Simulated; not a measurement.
Step 5 of the relaxation of Zn interstitial in wurtzite ZnO, charge +2: positions (Å) and forces (eV/Å). These are PBE, PAW (plane waves to 420 eV) values and carry that method's errors. Γ-point k-points, no spin polarisation. The relaxation began from host sites, with small random moves. Other starts of this defect can end lower.

```
193
Lattice="13.1180 0.0000 0.0000 0.0000 11.3605 0.0000 0.0000 0.0000 15.8814" Properties=species:S:1:pos:R:3:forces:R:3 pbc="T T T"
Zn    -0.0446     1.9200     5.3717    0.0153    0.0027   -0.0216
Zn     0.0113     3.8315     2.6476   -0.0127   -0.0415   -0.0125
Zn     1.8333     1.0786     2.9886    0.1705    0.1085   -0.0173
Zn     1.6444     4.7286     5.3041   -0.0041   -0.0043   -0.0137
O     -0.0062     1.8528     2.0563    0.1160    0.0212   -0.0138
O      0.0050     3.7748     4.6375   -0.0028   -0.0052    0.0035
O      1.6458     0.9483     4.8412   -0.0144   -0.0135    0.1493
O      1.6504     4.7328     1.9905    0.0036   -0.0155   -0.0117
Zn    -0.0091     1.9015    10.5887   -0.0063    0.0071   -0.0126
Zn    -0.0002     3.8009     7.9632    0.0042    0.0014   -0.0096
Zn     1.6373     0.9445     7.9741    0.0006   -0.0003    0.0019
Zn     1.6557     4.7452    10.5611    0.0041    0.0021    0.0089
O     -0.0053     1.8984     7.3539   -0.0058   -0.0017    0.0088
O      0.0010     3.7931     9.9709   -0.0039   -0.0074    0.0117
O      1.6317     0.9426     9.9935   -0.0047    0.0001    0.0020
O      1.6409     4.7299     7.3004   -0.0027    0.0014    0.0149
Zn    -0.2118     2.1560    15.4843    0.0081    0.0905   -0.2066
Zn     0.0001     3.8734    13.1096    0.0062    0.0246   -0.0189
Zn     1.6266     0.9320    13.1570   -0.0067   -0.0072   -0.0103
Zn     1.6871     4.7809    15.8731    0.0135    0.0142    0.0207
O     -0.0174     1.9163    12.6427   -0.0106   -0.0029    0.0251
O      0.0021     3.9701    15.1604   -0.0108    0.0576    0.0024
O      1.5535     0.9133    15.2547    0.0782    0.0307   -0.0241
O      1.6683     4.7537    12.5736    0.0050    0.0004   -0.0161
Zn     0.0003     7.5487     5.3105    0.0030   -0.0012    0.0058
Zn    -0.0315     9.3882     2.7178    0.0609   -0.0431    0.0374
Zn     1.6545     6.6273     2.6543    0.0115   -0.0045    0.0069
Zn     1.6445    10.3619     5.3684    0.0086    0.0090   -0.0130
O      0.0034     7.5540     1.9977   -0.0107   -0.0018   -0.0076
O      0.0019     9.4593     4.6828   -0.0140   -0.0010    0.0027
O      1.6437     6.6200     4.6478   -0.0024    0.0022    0.0047
O      1.6020    10.4114     2.0065    0.0849    0.0610   -0.0327
Zn    -0.0007     7.5559    10.5619    0.0046   -0.0018    0.0062
Zn    -0.0054     9.4565     7.9635    0.0028    0.0005   -0.0061
Zn     1.6465     6.6297     7.9257    0.0028   -0.0032   -0.0077
Zn     1.6470    10.4017    10.5842    0.0028   -0.0141   -0.0022
O      0.0015     7.5735     7.3026   -0.0066    0.0014    0.0129
O      0.0035     9.4632     9.9709   -0.0040    0.0020    0.0097
O      1.6440     6.6295     9.9293   -0.0056    0.0012   -0.0038
O      1.6423    10.4065     7.3512   -0.0032    0.0000    0.0050
Zn    -0.0132     7.5283    15.8830    0.0019   -0.0047    0.0079
Zn    -0.0309     9.4382    13.1522    0.0073   -0.0004   -0.0112
Zn     1.6559     6.6407    13.2115    0.0043   -0.0049    0.0078
Zn     1.7583    10.0592    15.5608    0.0653   -0.0078   -0.1121
O      0.0021     7.5542    12.5797   -0.0043    0.0063   -0.0082
O     -0.0189     9.4543    15.2124   -0.0137    0.0200    0.0244
O      1.6589     6.6685    15.2274   -0.0066    0.0003   -0.0020
O      1.6542    10.3853    12.6348   -0.0051   -0.0054    0.0114
Zn     3.3475     1.9311     5.4009   -0.0195   -0.0100   -0.0180
Zn     3.3042     3.8178     2.6499   -0.0038   -0.0194    0.0066
Zn     4.9527     0.9487     2.6503   -0.0199    0.0060    0.0094
Zn     4.9289     4.7411     5.2886   -0.0061   -0.0024   -0.0065
O      3.2704     1.8899     1.9955    0.0267    0.0175    0.0300
O      3.2799     3.7756     4.6472    0.0045    0.0006    0.0035
O      4.9087     0.9508     4.6472    0.0063    0.0001    0.0047
O      4.9263     4.7341     1.9880    0.0139    0.0130   -0.0015
Zn     3.2834     1.8938    10.5907    0.0173    0.0087    0.0003
Zn     3.2870     3.8048     7.9606    0.0027   -0.0041   -0.0026
Zn     4.9376     0.9389     7.9593   -0.0040    0.0044   -0.0025
Zn     4.9325     4.7324    10.5738   -0.0033   -0.0009    0.0049
O      3.2847     1.8967     7.3662    0.0035    0.0010    0.0218
O      3.2855     3.7821     9.9603    0.0052    0.0008    0.0004
O      4.9172     0.9497     9.9587    0.0051    0.0025    0.0013
O      4.9182     4.7320     7.2867    0.0038    0.0012    0.0077
Zn     3.2834     1.8978    15.8613   -0.0377   -0.0208    0.0313
Zn     3.2895     3.7898    13.2145    0.0018   -0.0013    0.0150
Zn     4.9252     0.9466    13.2169   -0.0024    0.0022    0.0080
Zn     4.9417     4.7068    15.8640   -0.0021   -0.0100    0.0112
O      3.2615     1.8823    12.6217    0.0091    0.0045   -0.0398
O      3.2727     3.7728    15.2348   -0.0049   -0.0058   -0.0125
O      4.8962     0.9456    15.2356   -0.0021   -0.0074   -0.0141
O      4.9238     4.7200    12.5825    0.0042   -0.0001   -0.0051
Zn     3.2867     7.5703     5.2905    0.0023    0.0099   -0.0066
Zn     3.3324     9.4536     2.6457   -0.0506    0.0087   -0.0028
Zn     4.9420     6.6256     2.6411   -0.0115    0.0012    0.0002
Zn     4.9251    10.4140     5.2977   -0.0115    0.0022   -0.0122
O      3.2854     7.5803     1.9927   -0.0068    0.0005   -0.0071
O      3.2716     9.4740     4.6335   -0.0047    0.0059   -0.0008
O      4.9196     6.6293     4.6366    0.0102   -0.0036    0.0035
O      4.9290    10.4226     1.9945   -0.0002    0.0104   -0.0135
Zn     3.2934     7.5556    10.5522   -0.0011   -0.0047    0.0082
Zn     3.2947     9.4595     7.9582    0.0038   -0.0001   -0.0062
Zn     4.9294     6.6262     7.9225   -0.0033   -0.0048   -0.0086
Zn     4.9446    10.4153    10.5597   -0.0018    0.0020    0.0084
O      3.2845     7.5786     7.2885    0.0023   -0.0007    0.0146
O      3.2886     9.4650     9.9652   -0.0037    0.0007    0.0049
O      4.9290     6.6184     9.9265    0.0076   -0.0015   -0.0008
O      4.9177    10.4151     7.2949    0.0059   -0.0019    0.0135
Zn     3.3483     7.4965    15.8792    0.0123   -0.0020    0.0210
Zn     3.3571     9.4306    13.1192    0.0085   -0.0050   -0.0059
Zn     4.9436     6.6087    13.2071   -0.0048   -0.0037    0.0027
Zn     4.9942    10.4282    15.8774    0.0090    0.0073    0.0149
O      3.3002     7.5467    12.5635   -0.0012   -0.0048   -0.0111
O      3.4384     9.3858    15.1663    0.0502   -0.0329   -0.0237
O      4.9581     6.5876    15.2176    0.0107   -0.0049   -0.0119
O      4.9541    10.4266    12.5704    0.0140    0.0019   -0.0124
Zn     6.5639     1.8996     5.2904   -0.0066   -0.0038   -0.0064
Zn     6.5733     3.7946     2.6406   -0.0049    0.0012   -0.0052
Zn     8.1829     0.9462     2.6444   -0.0053    0.0217    0.0071
Zn     8.1988     4.7431     5.2827   -0.0025   -0.0060   -0.0087
O      6.5563     1.9009     1.9870    0.0187   -0.0006   -0.0016
O      6.5608     3.7885     4.6382    0.0010   -0.0021    0.0013
O      8.1963     0.9476     4.6404    0.0027   -0.0038    0.0004
O      8.2075     4.7417     1.9871    0.0031    0.0096   -0.0029
Zn     6.5613     1.8988    10.5771   -0.0027    0.0012    0.0017
Zn     6.5621     3.7870     7.9284   -0.0054   -0.0003   -0.0083
Zn     8.1922     0.9419     7.9301   -0.0049    0.0038   -0.0062
Zn     8.1932     4.7379    10.5669   -0.0005   -0.0012   -0.0018
O      6.5556     1.8925     7.2881    0.0056    0.0005    0.0093
O      6.5612     3.7832     9.9318    0.0058    0.0015    0.0021
O      8.1904     0.9441     9.9337    0.0017   -0.0022    0.0013
O      8.1979     4.7343     7.2812    0.0011    0.0016    0.0063
Zn     6.5526     1.8928    15.8626   -0.0069    0.0089    0.0145
Zn     6.5663     3.7847    13.2138    0.0008    0.0006    0.0039
Zn     8.1816     0.9436    13.2123   -0.0046    0.0039    0.0013
Zn     8.1945     4.7349    15.8641   -0.0035   -0.0082    0.0051
O      6.5511     1.8949    12.5859    0.0043   -0.0043   -0.0032
O      6.5707     3.7726    15.2229    0.0108   -0.0031   -0.0021
O      8.1872     0.9420    15.2249    0.0099   -0.0094   -0.0085
O      8.1956     4.7351    12.5762   -0.0010    0.0043   -0.0045
Zn     6.5654     7.5764     5.2803   -0.0102   -0.0011   -0.0081
Zn     6.5814     9.4643     2.6406   -0.0082   -0.0089    0.0095
Zn     8.2064     6.6353     2.6338   -0.0091   -0.0048   -0.0015
Zn     8.2033    10.4121     5.2806   -0.0073    0.0069   -0.0027
O      6.5653     7.5801     1.9876    0.0108    0.0030   -0.0049
O      6.5577     9.4722     4.6374    0.0099    0.0022    0.0022
O      8.2041     6.6329     4.6316    0.0047   -0.0016    0.0035
O      8.2203    10.4183     1.9950    0.0303    0.0011   -0.0081
Zn     6.5647     7.5710    10.5642   -0.0048    0.0026    0.0006
Zn     6.5657     9.4621     7.9199   -0.0037   -0.0001   -0.0085
Zn     8.1990     6.6260     7.9213   -0.0028    0.0016   -0.0047
Zn     8.1952    10.4138    10.5649   -0.0009    0.0018    0.0010
O      6.5616     7.5739     7.2781    0.0061   -0.0013    0.0069
O      6.5655     9.4608     9.9237    0.0069   -0.0023   -0.0013
O      8.1990     6.6245     9.9252    0.0034    0.0001    0.0016
O      8.2011    10.4143     7.2793    0.0048   -0.0020    0.0056
Zn     6.5760     7.5662    15.8648   -0.0020   -0.0058    0.0021
Zn     6.5788     9.4583    13.2139   -0.0019   -0.0024    0.0017
Zn     8.1969     6.6231    13.2104   -0.0019   -0.0007    0.0027
Zn     8.2010    10.4180    15.8733   -0.0133    0.0014   -0.0020
O      6.5631     7.5740    12.5741    0.0079    0.0012   -0.0074
O      6.5889     9.4560    15.2234   -0.0019    0.0057   -0.0053
O      8.2073     6.6191    15.2208    0.0085    0.0036   -0.0069
O      8.2001    10.4205    12.5734    0.0087   -0.0013    0.0007
Zn     9.8143     1.9039     5.3125   -0.0029   -0.0041    0.0060
Zn     9.8317     3.7964     2.6483   -0.0024    0.0053    0.0008
Zn    11.3911     0.9605     2.7257   -0.0073    0.0613    0.0393
Zn    11.4750     4.7313     5.2957    0.0149   -0.0051   -0.0095
O      9.8270     1.9000     1.9939   -0.0108    0.0006   -0.0115
O      9.8418     3.7855     4.6435   -0.0041   -0.0015    0.0020
O     11.4720     0.9472     4.6901   -0.0109   -0.0106    0.0123
O     11.4869     4.7244     1.9877   -0.0168   -0.0085   -0.0095
Zn     9.8165     1.9018    10.5613   -0.0033    0.0010    0.0032
Zn     9.8326     3.7915     7.9266    0.0001    0.0008   -0.0058
Zn    11.4642     0.9465     7.9649    0.0039    0.0008   -0.0114
Zn    11.4570     4.7440    10.5502   -0.0036    0.0048    0.0040
O      9.8366     1.8924     7.3055   -0.0026    0.0006    0.0128
O      9.8310     3.7874     9.9298   -0.0039    0.0000   -0.0003
O     11.4742     0.9505     9.9729   -0.0005    0.0000    0.0142
O     11.4835     4.7310     7.2934   -0.0043    0.0012    0.0124
Zn     9.7831     1.9082    15.8781   -0.0189    0.0054    0.0259
Zn     9.8266     3.7926    13.2070   -0.0091    0.0078    0.0078
Zn    11.4271     0.9321    13.1476   -0.0013   -0.0047   -0.0308
Zn    11.4165     4.8037    15.8742    0.0100    0.0110    0.0202
O      9.8161     1.9017    12.5774    0.0011   -0.0013    0.0002
O      9.8475     3.7828    15.2224    0.0037   -0.0094   -0.0040
O     11.4533     0.9438    15.2090    0.0061   -0.0257    0.0423
O     11.4511     4.7531    12.5621   -0.0143   -0.0037   -0.0098
Zn     9.8389     7.5783     5.2809    0.0027   -0.0081   -0.0045
Zn     9.8599     9.4780     2.6346   -0.0686   -0.0350    0.0223
Zn    11.4669     6.6182     2.6509    0.0056   -0.0193    0.0080
Zn    11.4742    10.4086     5.3309    0.0062    0.0075    0.0125
O      9.8544     7.5897     1.9922    0.0063    0.0240   -0.0066
O      9.8559     9.4761     4.6292    0.0101    0.0022   -0.0165
O     11.4827     6.6207     4.6435   -0.0098    0.0076    0.0036
O     11.5460    10.4541     1.9722    0.0646    0.0370   -0.0467
Zn     9.8299     7.5724    10.5621    0.0024   -0.0025    0.0003
Zn     9.8294     9.4622     7.9310    0.0017    0.0011   -0.0030
Zn    11.4705     6.6280     7.9248    0.0047   -0.0010   -0.0045
Zn    11.4663    10.4060    10.5585   -0.0023   -0.0027   -0.0047
O      9.8390     7.5763     7.2795   -0.0043    0.0025    0.0022
O      9.8344     9.4659     9.9346   -0.0023   -0.0026   -0.0008
O     11.4745     6.6323     9.9287   -0.0055    0.0038   -0.0025
O     11.4824    10.4153     7.3216   -0.0050   -0.0010    0.0147
Zn     9.8161     7.5826    15.8707   -0.0044   -0.0080   -0.0035
Zn     9.8158     9.4571    13.2002   -0.0074   -0.0036   -0.0072
Zn    11.4600     6.6377    13.2043    0.0007    0.0006    0.0060
Zn    11.4307    10.3924    15.8444   -0.0729   -0.0559   -0.0379
O      9.8305     7.5764    12.5714   -0.0039    0.0067   -0.0013
O      9.8319     9.4695    15.2153    0.0360    0.0246    0.0092
O     11.4632     6.6640    15.2162   -0.0126    0.0137   -0.0089
O     11.4682    10.4060    12.5814   -0.0013    0.0021   -0.0006
Zn     0.6122     0.3686     1.0030   -0.4728   -0.2653    0.1701
```

The cell's energy here lies 0.38 eV above the relaxed end, reached after 12 steps.
